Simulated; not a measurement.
The structure below was relaxed with the program, r2SCAN, PAW, cutoff 500 eV, no spin-orbit coupling, at pressure 50 GPa.

Space group Fm-3m (No. 225); a = 4.375 Å, b = 4.375 Å, c = 4.375 Å, α = 90.00°, β = 90.00°, γ = 90.00°

```
atom  site  symmetry       x       y       z
----  ----  --------  ------  ------  ------
N       4a      m-3m  0.0000  0.0000  0.0000
Zr      4b      m-3m  0.5000  0.5000  0.5000
```

Problem. Write out a cell with all atoms.

Solution. 
```cif
data_N4Zr4
_chemical_formula_sum 'N4 Zr4'
_space_group_name_H-M_alt 'P 1'
_space_group_IT_number 1
_cell_length_a 4.37513
_cell_length_b 4.37513
_cell_length_c 4.37513
_cell_angle_alpha 90.000
_cell_angle_beta 90.000
_cell_angle_gamma 90.000
loop_
_space_group_symop_operation_xyz
  'x, y, z'
loop_
_atom_site_label
_atom_site_type_symbol
_atom_site_fract_x
_atom_site_fract_y
_atom_site_fract_z
_atom_site_occupancy
N1 N 0.00000 0.00000 0.00000 1
Zr1 Zr 0.50000 0.00000 0.00000 1
N2 N 0.00000 0.50000 0.50000 1
Zr2 Zr 0.50000 0.50000 0.50000 1
N3 N 0.50000 0.00000 0.50000 1
Zr3 Zr 0.00000 0.00000 0.50000 1
N4 N 0.50000 0.50000 0.00000 1
Zr4 Zr 0.00000 0.50000 0.00000 1
```
This is the conventional cell.

Load acts through the strain it causes; cell and atoms are relaxed under it. No phonon test of stability was made. No other phases were tried under pressure. All final runs are without spin polarisation. The cell was made from ZrN in the rock salt structure (space group Fm-3m, No. 225) by this change: pressure 50 GPa.
